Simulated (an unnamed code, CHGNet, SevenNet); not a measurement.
# CsCl-type FeTi: equilibrium lattice constant a by level of theory

No measured value is used here.

```
level (code)              value (Å)
------------------------  ---------
CHGNet 0.3.0 (CHGNet)         2.956
CHGNet-r²SCAN (CHGNet)        2.944
SevenNet-l3i5 (SevenNet)      2.956
LDA (unnamed code)                    ___
PBE (unnamed code)                  2.954
PBEsol (unnamed code)                 ___
r²SCAN (unnamed code)               2.938
```

Complete the blanks.


- LDA (unnamed code), value (Å): 2.886
- PBEsol (unnamed code), value (Å): 2.916

The crystal itself was run without spin with LDA, PBE, PBEsol, r²SCAN. The unnamed code's density-functional and Hartree–Fock values are scalar-relativistic unless marked +SOC, with PAW data made under PBE.

Machine-learned potentials (CHGNet 0.3.0, CHGNet-r²SCAN, SevenNet-l3i5) are trained on DFT data, which may include these solids.
